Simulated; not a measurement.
A 81-atom cell of Cu interstitial in orthorhombic CsPbBr3, charge 0, off equilibrium (a step of a relaxation). These are PBE, PAW (plane waves to 420 eV) values and carry that method's errors. 1×2×1 shifted k-points, spin-polarised from a moment of 1 μB. The relaxation began from the geometry relaxed at the charge before, with small random moves. Other starts of this defect can end lower.

```
81
Lattice="17.062 0.000 0.000 0.000 11.893 0.000 0.000 0.000 16.525" Properties=species:S:1:pos:R:3 pbc="T T T"
Cs     0.403     2.951     8.103
Cs     3.804     8.913     3.711
Cs     4.805     3.000     4.083
Cs     8.056     8.892     0.124
Pb    -0.079    -0.076     4.101
Pb     0.015     5.939     4.191
Pb     4.236    -0.013    -0.024
Pb     4.237     5.944    -0.005
Br     0.315     8.887     4.929
Br     1.737     6.349     1.698
Br     1.707    11.446     1.645
Br     2.504     0.397     5.819
Br     2.511     5.283     5.859
Br     4.079     2.966     0.423
Br     4.350     8.951     7.367
Br     6.009     6.286     2.439
Br     5.999    11.565     2.458
Br     6.922     0.614     6.622
Br     6.737     5.477     6.582
Br     8.488     2.982     3.515
Cs     0.391     2.984    16.487
Cs     3.692     8.842    12.361
Cs     4.766     2.993    12.845
Cs     8.161     8.878     8.341
Pb    -0.079    -0.034    12.386
Pb    -0.023     5.915    12.360
Pb     4.695     0.387     8.440
Pb     4.224     5.994     8.262
Br    -0.020     8.890    12.891
Br     1.721     6.476     9.896
Br     1.715    11.234     9.680
Br     2.516     0.292    13.982
Br     2.469     5.581    14.066
Br     4.079     3.099     9.195
Br     4.365     8.908    16.052
Br     6.046     6.569    10.645
Br     6.021    11.303    10.826
Br     6.804     0.433    14.905
Br     6.763     5.542    14.870
Br     8.340     2.997    11.852
Cs     9.108     3.094     8.194
Cs    12.267     8.855     4.007
Cs    13.273     3.010     4.264
Cs    16.583     8.845     0.053
Pb     8.598     0.032     4.053
Pb     8.521     5.944     4.135
Pb    12.814    -0.025    -0.005
Pb    12.805     5.935     0.003
Br     8.570     8.946     4.639
Br    10.294     6.379     1.695
Br    10.303    11.450     1.624
Br    11.077     0.432     5.737
Br    11.019     5.503     5.811
Br    12.771     2.949     0.573
Br    12.675     8.903     7.726
Br    14.597     6.399     2.453
Br    14.536    11.334     2.445
Br    15.294     0.341     6.596
Br    15.276     5.534     6.592
Br    16.933     2.938     3.650
Cs     9.077     3.016    16.370
Cs    12.306     8.888    12.294
Cs    13.282     3.022    12.490
Cs    16.249     8.798     8.519
Pb     8.604     0.040    12.466
Pb     8.497     5.980    12.409
Pb    12.748    -0.008     8.250
Pb    12.752     5.923     8.258
Br     8.691     8.945    12.992
Br    10.273     6.340     9.962
Br    10.220    11.528     9.916
Br    11.085     0.490    14.062
Br    11.015     5.503    14.097
Br    12.747     2.965     8.791
Br    12.899     8.916    15.949
Br    14.481     6.329    10.745
Br    14.470    11.446    10.735
Br    15.363     0.417    14.781
Br    15.304     5.495    14.817
Br    16.981     2.930    11.782
Cu     2.657    10.625     7.510
```

**Question.** Which atoms (counted from 1) feel the largest forces, and how much energy is released by the end of this relaxation?

**Answer.** 
| atom | Fx | Fy | Fz | size (eV/Å) |
|---|---|---|---|---|
| Br12 | -0.03 | 0.08 | -0.15 | 0.17 |
| Cu81 | 0.01 | 0.01 | 0.17 | 0.17 |
| Pb25 | 0.11 | 0.01 | -0.10 | 0.15 |
| Pb27 | 0.04 | -0.08 | 0.11 | 0.14 |
| Br18 | 0.08 | 0.00 | -0.09 | 0.12 |
| Br34 | -0.05 | 0.09 | 0.03 | 0.11 |
Relaxation lowers the energy by 0.30 eV.
